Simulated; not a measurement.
This concerns the energy of the reaction as written. Reaction: 9 cell B → cell A + 1/2 N2 (gas). A negative value means that the right-hand side lies lower.

Cell A: a periodic stack of composition Ti90Al18N71, 4.82 g/cm³, strained in plane, with a, b and their angle held at those of TiN (rock salt, Fm-3m); metallic (partly filled levels) with PBE; spin state with PBE: no moments, k-point mesh 2×2×1.
```yaml
crystal:
  lattice:
    - [9.00931, 0.00000, 0.00000]
    - [-4.50466, 7.80229, 0.00000]
    - [0.00000, 0.00000, 28.36364]
  atoms:
    - { symbol: N, position: [0.00000, 0.00000, 0.00152] }
    - { symbol: Ti, position: [0.11110, 0.22220, 0.04147] }
    - { symbol: Al, position: [0.22211, 0.11106, 0.12078] }
    - { symbol: Ti, position: [0.11112, 0.22225, 0.20056] }
    - { symbol: N, position: [0.00000, 0.00000, 0.24120] }
    - { symbol: Ti, position: [0.22228, 0.11114, 0.28186] }
    - { symbol: Al, position: [0.11055, 0.22110, 0.36148] }
    - { symbol: Ti, position: [0.22708, 0.11354, 0.44011] }
    - { symbol: Ti, position: [0.11518, 0.23036, 0.52674] }
    - { symbol: N, position: [0.22205, 0.11102, 0.56772] }
    - { symbol: Ti, position: [0.00000, 0.00000, 0.61100] }
    - { symbol: N, position: [0.11094, 0.22187, 0.65467] }
    - { symbol: Ti, position: [0.22259, 0.11130, 0.69718] }
    - { symbol: N, position: [0.00000, 0.00000, 0.74113] }
    - { symbol: Ti, position: [0.11115, 0.22229, 0.78505] }
    - { symbol: N, position: [0.22205, 0.11102, 0.82764] }
    - { symbol: Ti, position: [0.00000, 0.00000, 0.87023] }
    - { symbol: N, position: [0.11118, 0.22235, 0.91430] }
    - { symbol: Ti, position: [0.22219, 0.11109, 0.95817] }
    - { symbol: N, position: [0.00009, 0.33338, 0.00144] }
    - { symbol: Ti, position: [0.11087, 0.55543, 0.04147] }
    - { symbol: Al, position: [0.22220, 0.44441, 0.12077] }
    - { symbol: Ti, position: [0.11108, 0.55554, 0.20045] }
    - { symbol: N, position: [0.99997, 0.33337, 0.24115] }
    - { symbol: Ti, position: [0.22228, 0.44455, 0.28170] }
    - { symbol: Al, position: [0.11103, 0.55551, 0.36160] }
    - { symbol: Ti, position: [0.22098, 0.44197, 0.44128] }
    - { symbol: N, position: [0.99969, 0.33250, 0.48088] }
    - { symbol: Ti, position: [0.10987, 0.55493, 0.52358] }
    - { symbol: N, position: [0.22243, 0.44486, 0.56814] }
    - { symbol: Ti, position: [0.99893, 0.33161, 0.61199] }
    - { symbol: N, position: [0.11084, 0.55542, 0.65450] }
    - { symbol: Ti, position: [0.22259, 0.44518, 0.69752] }
    - { symbol: N, position: [0.00016, 0.33315, 0.74108] }
    - { symbol: Ti, position: [0.11091, 0.55546, 0.78490] }
    - { symbol: N, position: [0.22234, 0.44468, 0.82767] }
    - { symbol: Ti, position: [0.99994, 0.33295, 0.87006] }
    - { symbol: N, position: [0.11095, 0.55547, 0.91428] }
    - { symbol: Ti, position: [0.22223, 0.44447, 0.95827] }
    - { symbol: N, position: [0.00009, 0.66671, 0.00144] }
    - { symbol: Ti, position: [0.11110, 0.88890, 0.04147] }
    - { symbol: Al, position: [0.22220, 0.77780, 0.12077] }
    - { symbol: Ti, position: [0.11112, 0.88888, 0.20056] }
    - { symbol: N, position: [0.99997, 0.66660, 0.24115] }
    - { symbol: Ti, position: [0.22228, 0.77772, 0.28170] }
    - { symbol: Al, position: [0.11055, 0.88945, 0.36148] }
    - { symbol: Ti, position: [0.22098, 0.77902, 0.44128] }
    - { symbol: N, position: [0.99969, 0.66719, 0.48088] }
    - { symbol: Ti, position: [0.11518, 0.88482, 0.52674] }
    - { symbol: N, position: [0.22243, 0.77757, 0.56814] }
    - { symbol: Ti, position: [0.99893, 0.66732, 0.61199] }
    - { symbol: N, position: [0.11094, 0.88906, 0.65467] }
    - { symbol: Ti, position: [0.22259, 0.77741, 0.69752] }
    - { symbol: N, position: [0.00016, 0.66701, 0.74108] }
    - { symbol: Ti, position: [0.11115, 0.88885, 0.78505] }
    - { symbol: N, position: [0.22234, 0.77766, 0.82767] }
    - { symbol: Ti, position: [0.99994, 0.66699, 0.87006] }
    - { symbol: N, position: [0.11118, 0.88882, 0.91430] }
    - { symbol: Ti, position: [0.22223, 0.77777, 0.95827] }
    - { symbol: N, position: [0.33329, 0.99991, 0.00144] }
    - { symbol: Ti, position: [0.44451, 0.22225, 0.04153] }
    - { symbol: Al, position: [0.55556, 0.11112, 0.12078] }
    - { symbol: Ti, position: [0.44427, 0.22214, 0.20049] }
    - { symbol: N, position: [0.33340, 0.00003, 0.24115] }
    - { symbol: Ti, position: [0.55541, 0.11081, 0.28164] }
    - { symbol: Al, position: [0.44382, 0.22191, 0.36144] }
    - { symbol: Ti, position: [0.55644, 0.11288, 0.44038] }
    - { symbol: N, position: [0.33281, 0.00031, 0.48088] }
    - { symbol: Ti, position: [0.44292, 0.22146, 0.52386] }
    - { symbol: N, position: [0.55589, 0.11178, 0.56810] }
    - { symbol: Ti, position: [0.33268, 0.00107, 0.61199] }
    - { symbol: N, position: [0.44538, 0.22269, 0.65475] }
    - { symbol: Ti, position: [0.55516, 0.11033, 0.69755] }
    - { symbol: N, position: [0.33299, 0.99984, 0.74108] }
    - { symbol: Ti, position: [0.44487, 0.22243, 0.78497] }
    - { symbol: N, position: [0.55542, 0.11084, 0.82783] }
    - { symbol: Ti, position: [0.33301, 0.00006, 0.87006] }
    - { symbol: N, position: [0.44461, 0.22230, 0.91430] }
    - { symbol: Ti, position: [0.55554, 0.11108, 0.95825] }
    - { symbol: N, position: [0.33329, 0.33338, 0.00144] }
    - { symbol: Ti, position: [0.44457, 0.55543, 0.04147] }
    - { symbol: Al, position: [0.55556, 0.44444, 0.12078] }
    - { symbol: Ti, position: [0.44446, 0.55554, 0.20045] }
    - { symbol: N, position: [0.33340, 0.33337, 0.24115] }
    - { symbol: Ti, position: [0.55541, 0.44459, 0.28164] }
    - { symbol: Al, position: [0.44449, 0.55551, 0.36160] }
    - { symbol: Ti, position: [0.55644, 0.44356, 0.44038] }
    - { symbol: N, position: [0.33281, 0.33250, 0.48088] }
    - { symbol: Ti, position: [0.44507, 0.55493, 0.52358] }
    - { symbol: N, position: [0.55589, 0.44411, 0.56810] }
    - { symbol: Ti, position: [0.33268, 0.33161, 0.61199] }
    - { symbol: N, position: [0.44458, 0.55542, 0.65450] }
    - { symbol: Ti, position: [0.55516, 0.44484, 0.69755] }
    - { symbol: N, position: [0.33299, 0.33315, 0.74108] }
    - { symbol: Ti, position: [0.44454, 0.55546, 0.78490] }
    - { symbol: N, position: [0.55542, 0.44458, 0.82783] }
    - { symbol: Ti, position: [0.33301, 0.33295, 0.87006] }
    - { symbol: N, position: [0.44453, 0.55547, 0.91428] }
    - { symbol: Ti, position: [0.55554, 0.44446, 0.95825] }
    - { symbol: N, position: [0.33333, 0.66667, 0.00148] }
    - { symbol: Ti, position: [0.44457, 0.88913, 0.04147] }
    - { symbol: Al, position: [0.55559, 0.77780, 0.12077] }
    - { symbol: Ti, position: [0.44446, 0.88892, 0.20045] }
    - { symbol: N, position: [0.33333, 0.66667, 0.24106] }
    - { symbol: Ti, position: [0.55545, 0.77772, 0.28170] }
    - { symbol: Al, position: [0.44449, 0.88897, 0.36160] }
    - { symbol: Ti, position: [0.55803, 0.77902, 0.44128] }
    - { symbol: N, position: [0.33333, 0.66667, 0.48047] }
    - { symbol: Ti, position: [0.44507, 0.89013, 0.52358] }
    - { symbol: N, position: [0.55514, 0.77757, 0.56814] }
    - { symbol: Ti, position: [0.33333, 0.66667, 0.61173] }
    - { symbol: N, position: [0.44458, 0.88916, 0.65450] }
    - { symbol: Ti, position: [0.55482, 0.77741, 0.69752] }
    - { symbol: N, position: [0.33333, 0.66667, 0.74130] }
    - { symbol: Ti, position: [0.44454, 0.88909, 0.78490] }
    - { symbol: N, position: [0.55532, 0.77766, 0.82767] }
    - { symbol: Ti, position: [0.33333, 0.66667, 0.87013] }
    - { symbol: N, position: [0.44453, 0.88905, 0.91428] }
    - { symbol: Ti, position: [0.55553, 0.77777, 0.95827] }
    - { symbol: N, position: [0.66662, 0.99991, 0.00144] }
    - { symbol: Ti, position: [0.77775, 0.22225, 0.04153] }
    - { symbol: Al, position: [0.88894, 0.11106, 0.12078] }
    - { symbol: Ti, position: [0.77786, 0.22214, 0.20049] }
    - { symbol: N, position: [0.66663, 0.00003, 0.24115] }
    - { symbol: Ti, position: [0.88886, 0.11114, 0.28186] }
    - { symbol: Al, position: [0.77809, 0.22191, 0.36144] }
    - { symbol: Ti, position: [0.88646, 0.11354, 0.44011] }
    - { symbol: N, position: [0.66750, 0.00031, 0.48088] }
    - { symbol: Ti, position: [0.77854, 0.22146, 0.52386] }
    - { symbol: N, position: [0.88898, 0.11102, 0.56772] }
    - { symbol: Ti, position: [0.66839, 0.00107, 0.61199] }
    - { symbol: N, position: [0.77731, 0.22269, 0.65475] }
    - { symbol: Ti, position: [0.88870, 0.11130, 0.69718] }
    - { symbol: N, position: [0.66685, 0.99984, 0.74108] }
    - { symbol: Ti, position: [0.77757, 0.22243, 0.78497] }
    - { symbol: N, position: [0.88898, 0.11102, 0.82764] }
    - { symbol: Ti, position: [0.66705, 0.00006, 0.87006] }
    - { symbol: N, position: [0.77770, 0.22230, 0.91430] }
    - { symbol: Ti, position: [0.88891, 0.11109, 0.95817] }
    - { symbol: N, position: [0.66667, 0.33333, 0.00146] }
    - { symbol: Ti, position: [0.77775, 0.55549, 0.04153] }
    - { symbol: Al, position: [0.88888, 0.44444, 0.12078] }
    - { symbol: Ti, position: [0.77786, 0.55573, 0.20049] }
    - { symbol: N, position: [0.66667, 0.33333, 0.24115] }
    - { symbol: Ti, position: [0.88919, 0.44459, 0.28164] }
    - { symbol: Al, position: [0.77809, 0.55618, 0.36144] }
    - { symbol: Ti, position: [0.88712, 0.44356, 0.44038] }
    - { symbol: N, position: [0.66667, 0.33333, 0.48079] }
    - { symbol: Ti, position: [0.77854, 0.55708, 0.52386] }
    - { symbol: N, position: [0.88822, 0.44411, 0.56810] }
    - { symbol: Ti, position: [0.66667, 0.33333, 0.61233] }
    - { symbol: N, position: [0.77731, 0.55462, 0.65475] }
    - { symbol: Ti, position: [0.88967, 0.44484, 0.69755] }
    - { symbol: N, position: [0.66667, 0.33333, 0.74091] }
    - { symbol: Ti, position: [0.77757, 0.55513, 0.78497] }
    - { symbol: N, position: [0.88916, 0.44458, 0.82783] }
    - { symbol: Ti, position: [0.66667, 0.33333, 0.86997] }
    - { symbol: N, position: [0.77770, 0.55539, 0.91430] }
    - { symbol: Ti, position: [0.88892, 0.44446, 0.95825] }
    - { symbol: N, position: [0.66662, 0.66671, 0.00144] }
    - { symbol: Ti, position: [0.77780, 0.88890, 0.04147] }
    - { symbol: Al, position: [0.88894, 0.77789, 0.12078] }
    - { symbol: Ti, position: [0.77775, 0.88888, 0.20056] }
    - { symbol: N, position: [0.66663, 0.66660, 0.24115] }
    - { symbol: Ti, position: [0.88886, 0.77772, 0.28186] }
    - { symbol: Al, position: [0.77890, 0.88945, 0.36148] }
    - { symbol: Ti, position: [0.88646, 0.77292, 0.44011] }
    - { symbol: N, position: [0.66750, 0.66719, 0.48088] }
    - { symbol: Ti, position: [0.76964, 0.88482, 0.52674] }
    - { symbol: N, position: [0.88898, 0.77795, 0.56772] }
    - { symbol: Ti, position: [0.66839, 0.66732, 0.61199] }
    - { symbol: N, position: [0.77813, 0.88906, 0.65467] }
    - { symbol: Ti, position: [0.88870, 0.77741, 0.69718] }
    - { symbol: N, position: [0.66685, 0.66701, 0.74108] }
    - { symbol: Ti, position: [0.77771, 0.88885, 0.78505] }
    - { symbol: N, position: [0.88898, 0.77795, 0.82764] }
    - { symbol: Ti, position: [0.66705, 0.66699, 0.87006] }
    - { symbol: N, position: [0.77765, 0.88882, 0.91430] }
    - { symbol: Ti, position: [0.88891, 0.77781, 0.95817] }
```

Cell B: a periodic stack of composition Ti10Al2N8, 4.84 g/cm³, strained in plane, with a, b and their angle held at those of TiN (rock salt, Fm-3m); metallic (partly filled levels) with PBE; spin state with PBE: run without spin, k-point mesh 11×11×1.
```yaml
crystal:
  lattice:
    - [3.00310, 0.00000, 0.00000]
    - [-1.50155, 2.60076, 0.00000]
    - [0.00000, 0.00000, 28.33903]
  atoms:
    - { symbol: N, position: [0.00000, 0.00000, 0.00164] }
    - { symbol: Ti, position: [0.33333, 0.66667, 0.04161] }
    - { symbol: Al, position: [0.66667, 0.33333, 0.12085] }
    - { symbol: Ti, position: [0.33333, 0.66667, 0.20019] }
    - { symbol: N, position: [0.00000, 0.00000, 0.24116] }
    - { symbol: Ti, position: [0.66667, 0.33333, 0.28213] }
    - { symbol: Al, position: [0.33333, 0.66667, 0.36147] }
    - { symbol: Ti, position: [0.66667, 0.33333, 0.44071] }
    - { symbol: N, position: [0.00000, 0.00000, 0.48068] }
    - { symbol: Ti, position: [0.33333, 0.66667, 0.52386] }
    - { symbol: N, position: [0.66667, 0.33333, 0.56784] }
    - { symbol: Ti, position: [0.00000, 0.00000, 0.61220] }
    - { symbol: N, position: [0.33333, 0.66667, 0.65446] }
    - { symbol: Ti, position: [0.66667, 0.33333, 0.69713] }
    - { symbol: N, position: [0.00000, 0.00000, 0.74116] }
    - { symbol: Ti, position: [0.33333, 0.66667, 0.78519] }
    - { symbol: N, position: [0.66667, 0.33333, 0.82786] }
    - { symbol: Ti, position: [0.00000, 0.00000, 0.87012] }
    - { symbol: N, position: [0.33333, 0.66667, 0.91448] }
    - { symbol: Ti, position: [0.66667, 0.33333, 0.95845] }
```

Reference: an isolated N2 molecule (singlet) in a box of 11 × 11 × 13 Å.

Plane-wave PAW calculations with the program, its default PAW set, cutoff 420 eV, 500 eV for r2SCAN. The structures are at rest with PBE, within the held lattices; other levels are single points on them. Neutral cells; Fermi-Dirac smearing of at most 0.05 eV in the solids, energies taken to zero width. The lattices are those relaxed with PBE or held as stated, so at other levels the solids can be strained, which adds to the spread. Larger cells are relaxed from a start prepared with the learned potential CHGNet till forces fall under 0.03 eV/Å, which some starts already meet. A dispersion term (D3(BJ), or D4 for r2SCAN) was computed beside these levels and is taken off wherever the name lacks it. Static lattices, no vibrational contributions. The structures are the rest points that the relaxations reached, not proven lowest. Values are for these cell sizes. The k-point mesh of cell A is clearly coarser than that of cell B, and both are metals. The mesh error doesn't cancel and adds up over the many atoms of cell A, so the reaction energy may be off by more than its last digit; convergence with the mesh wasn't tested. Cell A has symmetry P3m1 within 0.02 Å and got no random move, so less symmetric positions, which may lie lower, weren't tried. Cell B has symmetry P-3m1 within 0.02 Å and got no random move, so less symmetric positions, which may lie lower, weren't tried.

Problem. Estimate the value that r2SCAN returns for this input.

Solution. 3.82 eV, for 9 cell B → cell A + 1/2 N2 (gas).

Problem. What do the other levels give, and how wide is the spread?

Solution. 
```json
[
 {"Method": "PBE", "value (eV)": "3.23", "less r2SCAN": "-0.59"}
]
```

The levels shown span 0.59 eV, from PBE (3.23) to r2SCAN (3.82).
